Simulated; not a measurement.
# CsPbF3, carrier doping

The reference is CsPbF$_{3}$ in the cubic perovskite structure (space group Pm-3m, No. 221; a = 4.8142 Å).

Carriers are added at fixed cell with a uniform background; the Fermi–Dirac width is that of 300 K.

The values are results of PBEsol, without spin-orbit coupling, not measurements.

Notes on the quantities. Fermi level from band edge: Fermi level relative to the doped band's edge (positive inside the band; to 0.05 eV).

```json
[
 {"change": "undoped", "gap between the host's bands": "2.62 eV", "Fermi level from band edge": "–"},
 {"change": "electrons 2.0×10^21 cm⁻³", "gap between the host's bands": "2.53 eV", "Fermi level from band edge": "+0.45 eV"},
 {"change": "electrons 3.0×10^21 cm⁻³", "gap between the host's bands": "2.49 eV", "Fermi level from band edge": "+0.55 eV"},
 {"change": "electrons 5.0×10^21 cm⁻³", "gap between the host's bands": "2.40 eV", "Fermi level from band edge": "+0.65 eV"},
 {"change": "holes 2.0×10^21 cm⁻³", "gap between the host's bands": "2.83 eV", "Fermi level from band edge": "+0.95 eV"},
 {"change": "holes 3.0×10^21 cm⁻³", "gap between the host's bands": "2.94 eV", "Fermi level from band edge": "+1.05 eV"},
 {"change": "holes 5.0×10^21 cm⁻³", "gap between the host's bands": "3.14 eV", "Fermi level from band edge": "+1.35 eV"}
]
```

Carriers are added with a uniform compensating background; total energy and stress of such cells depend on the potential's zero and are not compared; many-body gap narrowing is missing at this level. Spin-orbit coupling, missing from the scalar runs, can matter with Pb. No phonon test of stability was made. Many cubic perovskites are stable only at high temperature; tilts and polar distortions were not tested.
